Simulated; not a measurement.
Input and output of a self-consistent single point for TiO (P-6m2, 2 atoms in the cell) (unnamed code).

Method: PBEsol+U, PAW files made with PBE (plane waves; the unnamed code).

```
CELL_PARAMETERS angstrom
      2.82253     0.00000     0.00000
     -1.41126     2.44438     0.00000
      0.00000     0.00000     2.83628
ATOMIC_POSITIONS crystal
  Ti 0.66667 0.33333 0.00000
  O  0.00000 0.00000 0.50000
```

Reference input (self-consistent single point, DFT, PBEsol, plane waves, PAW files made with PBE): kpoints.mp_grid.grid = 13 13 12; hamiltonian.xc = pbesol; hamiltonian.pseudopotentials = {kind: paw} (an earlier, softer set of the program's PAW files); scf.occupations.method = fermi_dirac; scf.occupations.width = 0.1 eV. This run's input differs from it in these lines:

Unnamed-code input:
```diff
@@ -13,2 +13,6 @@
   pseudopotentials: { paw: { folder: ./paw }, kind: paw }
+  hubbard:
+    sites:
+      - { species: Ti, l: d, u_eff: 6.0 }
+    projectors: ortho-atomic
 scf:
```

Output, abridged:

```
SCF iter   1: F=—  HF=-3031.393400 eV  |F-HF|=—  |Δ(HF+E_count)|=         —  Δρ=8.43e-2  dr2=1.08e0  ethr=3.10e-3  ⟨swp⟩=4.8  Hψ=9182  notcnv=0
all-band conjugate gradients solve this SCF's bands
preconditioner: auto → none
SCF iter   2: F=—  HF=-3031.602444 eV  |F-HF|=—  |Δ(HF+E_count)|=   2.09e-1  Δρ=3.30e-2  dr2=1.58e-1  ethr=3.10e-3  ⟨swp⟩=2.1  Hψ=4047  notcnv=0
   [... lines left out ...]
SCF iter   7: F=—  HF=-3031.825763 eV  |F-HF|=—  |Δ(HF+E_count)|=   1.73e-3  Δρ=8.98e-4  dr2=1.48e-4  ethr=7.67e-6  ⟨swp⟩=2.0  Hψ=3396  notcnv=0
SCF iter   8: F=—  HF=-3031.825760 eV  |F-HF|=—  |Δ(HF+E_count)|=   2.90e-6  Δρ=9.01e-5  dr2=1.24e-6  ethr=8.24e-7  ⟨swp⟩=2.0  Hψ=3256  notcnv=0
SCF iter   9: F=—  HF=-3031.825760 eV  |F-HF|=—  |Δ(HF+E_count)|=   3.16e-7  Δρ=8.30e-6  dr2=1.17e-8  ethr=5.56e-10  ⟨swp⟩=3.4  Hψ=7647  notcnv=0
SCF iter  10: F=-3031.825760 eV  HF=-3031.825760 eV  |F-HF|=6.05e-11  |Δ(HF+E_count)|=   1.97e-9  Δρ=1.83e-6  dr2=4.06e-10  ethr=6.47e-11  ⟨swp⟩=2.0  Hψ=6173  notcnv=0
SCF 1 converged in 10 iterations: F = -3031.825760 eV  dr2 = 4.06e-10
Free energy (F): -3031.825760 eV
Internal energy: -3031.822409 eV  (E = F + TS)
E sigma→0 (E₀):  -3031.824085 eV
Entropy (-TS):   -0.003351 eV (-1.675 meV/atom)
Fermi energy:    17.212674 eV
--- Forces (eV/Å), atoms counted from 1 ---
  atom   1  Ti     0.00000000    -0.00000000     0.00000000
  atom   2  O      0.00000000    -0.00000000     0.00000000
--- Stress (GPa, compression-positive) ---
        7.006153       0.000000       0.000000
        0.000000       7.006153       0.000000
        0.000000       0.000000      -6.692199
  P = ⅓ Tr σ = 2.4400 GPa (24.400 kbar)
  The stress holds the Pulay correction. Without it, at fixed plane waves, as pw.x and ABINIT print it: P = 2.0040 GPa
Occupation matrices written to occupation_matrices
```

The run converged in 10 iterations. Against the reference run the pressure goes from -9.29 to 2.44 GPa.

The starting cell comes from a database of computed structures (which also holds hypothetical and non-ambient phases and stackings), without a prior relaxation at this level. Its lattice was rescaled by a random factor within 2.5 % of one. Spin polarisation is off, so a magnetic state, if there is one, cannot be reached. The U value is a test value, and with U on an open shell several self-consistent states can exist. The unnamed code's pressure includes its estimate of the finite-basis (Pulay) stress.
